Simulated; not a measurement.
F on the 1x1 (100) surface of rock-salt TiC (cut with top plane C + Ti), one in a 2x1 cell, energies for each (18.8 Å²). Energies are against ½ F2(g), without zero-point or thermal terms; each row is named by its start.

Computed with PBE (plane waves to 420 eV, PAW).

Set-up: 17 atoms, 6.6 Å thick at the start under the adsorbate (thin: gaps and levels are the slab's own); mesh 5x10x1; 0.1 eV smearing; dipole correction on; 8 atoms held, the rest relaxed; each run with such symmetry as its start has; no spin, no spin-orbit, no U, no dispersion correction.

A negative adsorption energy means that the adsorbate is more stable on the surface than in its reference. Heights count from the host atoms within 0.3 Å of the top one.

```
starting site             E_ads (eV)  height (Å)  nearest host atom (Å)  bonded to  Δ work function (eV)  lateral drift (Å)
------------------------  ----------  ----------  ---------------------  ---------  --------------------  -----------------
top C                          -1.57        1.67                 C 1.50          C                     ?                0.0
top Ti                         -2.68        1.94                Ti 1.78         Ti                  2.71                0.0
hollow C-C-Ti-Ti               -2.26        1.68                Ti 2.14       2 Ti                  1.84                0.0
bridge C-Ti (span 2.2 Å)       -2.68        1.94                Ti 1.78         Ti                  2.71                1.1
```

Task: Fill in the missing entries.

Result: 
- top C, Δ work function (eV): 0.33
